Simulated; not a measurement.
# BAs: band gap against strain

BAs (zinc blende, F-43m, 13.904 Å³/atom at rest, cube axes along x, y and z) under a strain ε along a cube axis (axis z), the other axes held. PBE in a plane-wave DFT program (PAW, default set), 420 eV, 12×12×12 Γ-centred mesh, Fermi-Dirac smearing 0.05 eV; ions are relaxed within the symmetry of each cell. Gaps are the smallest over the k-mesh and a band path, without spin-orbit coupling; in all rows the valence edge lies at Γ and the conduction edge at about 1.1 Å⁻¹ from Γ.

Here s stands for strain and Eg for gap.

| strain (%) | gap (eV) |
|---|---|
| 0.00 | 1.21 |
| 0.50 | 1.18 |
| 1.00 | 1.15 |
| 1.50 | 1.11 |
| 3.00 | ? |

The 4 complete rows are fitted with a straight line, Eg against s. Means: s 0.75000, Eg 1.162. About the means, the sum of products is -0.082500 and the sum of squares of s is 1.2500; the slope is their ratio. Least squares gives Eg = 1.212 - 0.0660·s. Residuals (row less fit): -0.002, 0.001, 0.004, -0.003; standard error 0.004 (degrees of freedom: 2). Over these rows the gap moves by -6.6 ± 0.3 eV per unit strain.

**Question.** Estimate the missing Eg (s = 3.00); what did the run itself give?

**Answer.** Eg = 1.212 - 0.0660 × 3.0 = 1.014 eV. The calculation gives 1.02 eV, 0.006 eV above the prediction (3.2 % of the range of Eg in the table). The row lies outside the fitted rows, so this is an extrapolation. The fitted rows scatter only by rounding.

Spin-orbit coupling is left out, which can shift this property for BAs. Rows are the converged runs of the series near zero and its far end; series whose fitted rows scatter by over a few per cent of the range, as at a crossing or softening among them, aren't shown in this form. Most that stay on the fit to the last digits aren't either.
